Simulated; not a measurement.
Start of a relaxation of CaF2-ML on HfS2 (HfS2 octahedral (1T); with S of the lower layer towards F of the upper; CaF2-ML a predicted or substrate-bound sheet, here free; layers strained to one cell):

```
CELL_PARAMETERS angstrom
      3.61773     0.00000     0.00000
     -1.80887     3.13305     0.00000
      0.00000     0.00000    25.90000
ATOMIC_POSITIONS crystal
  S  0.66667 0.33333 0.34749
  Hf 0.00000 0.00000 0.40347
  S  0.33333 0.66667 0.45946
  F  0.33333 0.66667 0.57915
  Ca 0.66667 0.33333 0.61583
  F  0.00000 0.00000 0.65251
```

Level of theory: PBE (plane waves to 420 eV, PAW). Spin–orbit coupling is left out. Its k-point mesh 9×9×1, Fermi–Dirac width 0.01 eV. A dipole correction is on.

Without a dispersion term the force test is met over a range of spacings. Held fixed: the whole cell; free forces relaxed under 0.012 eV/Å.

Question: What does it relax into, and how much energy is released?

Answer: The energy falls by 0.041 eV, and the end has space group P3m1, which the start had and the run cannot lower; the largest move of an atom within the cell is 0.462 Å (S1).

```
CELL_PARAMETERS angstrom
      3.61773     0.00000     0.00000
     -1.80887     3.13305     0.00000
      0.00000     0.00000    25.90000
ATOMIC_POSITIONS crystal
  S  0.66667 0.33333 0.32966
  Hf 0.00000 0.00000 0.38610
  S  0.33333 0.66667 0.44254
  F  0.33333 0.66667 0.59645
  Ca 0.66667 0.33333 0.63321
  F  0.00000 0.00000 0.66996
```
